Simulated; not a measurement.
Consider the following.

```
ZnSe
1.0
    3.95250     0.00000     0.00000
    0.00000     3.95250     0.00000
    1.97625    -1.97625     2.94603
Zn Se
1 1
Direct
  0.00000   0.00000   0.00000
  0.75000   0.75000   0.50000
```

No spin polarisation.

Level of theory: PBE (plane waves to 420 eV, PAW, no spin-orbit coupling). k-mesh 10×10×10 (Γ-centred); smearing 0.05 eV (Fermi–Dirac).

Question: Predict the band gap, electron mass and gap character.

Answer: The band gap is 1.16 eV and the electron mass is 0.097 mₑ out of plane, 0.091 mₑ in plane (at Γ). The gap character is direct at Γ.

The cells carry an imposed strain or load. Masses are band curvatures over ±0.01 Å⁻¹ around the edge. No phonon test of stability was made. The cell was made from ZnSe in the zinc blende structure (space group F-43m, No. 216) by this change: biaxial strain −2.50 %, plane normal [001], relaxed out of plane.

The program is a code for electronic structure.
